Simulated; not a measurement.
Start from Si in the diamond structure (space group Fd-3m, No. 227; a = 5.470 Å).

The other end (x = 1) is Ge in the diamond structure (space group Fd-3m, No. 227): 23.91 Å³/atom, gap zero.

Calculations: Kohn–Sham DFT with the PBE functional, run with PAW and 420 eV plane waves, without spin-orbit coupling.

Before the change:

Volume per atom: 20.46 Å³
Band gap: 0.61 eV

Modification: Ge replaces 62.5 % of the Si, ordered in a cell of 8 atoms (starting symmetry I-42m) and fully relaxed.

Starting cell:

```
CELL_PARAMETERS angstrom
      0.00000    -5.65593     0.00000
      0.00000     0.00000    -5.65593
      5.65593     2.82796     2.82796
ATOMIC_POSITIONS crystal
  Ge 0.75000 0.75000 0.50000
  Ge 0.25000 0.25000 0.50000
  Ge 0.50000 0.00000 0.00000
  Ge 0.00000 0.50000 0.00000
  Si 0.62500 0.62500 0.75000
  Si 0.12500 0.12500 0.75000
  Si 0.37500 0.87500 0.25000
  Ge 0.87500 0.37500 0.25000
```

Problem. What happens to the mixing energy?

Solution. The mixing energy is +0.02 eV/atom (to 0.01 eV only: unlike meshes or grids).

Problem. What happens to the volume per atom?

Solution. The volume per atom increases by 1.934 Å³ (20.46 Å³ → 22.40 Å³).

Problem. Predict the new band gap.

Solution. The band gap shrinks by 0.17 eV, from 0.61 eV to 0.44 eV.

Problem. What does the calculation give for the gap character after the change?

Solution. The gap character (in this cell's own zone, which can be folded) comes out as indirect, Γ → X.

Each cell is one ordered arrangement of few atoms, which overstates ordering effects compared with a random alloy. Whether these cells are dynamically stable was not tested. A zero or small gap of Ge can be the functional's error rather than a property of the material. Labels are those of the standard path for the cell's own space group.
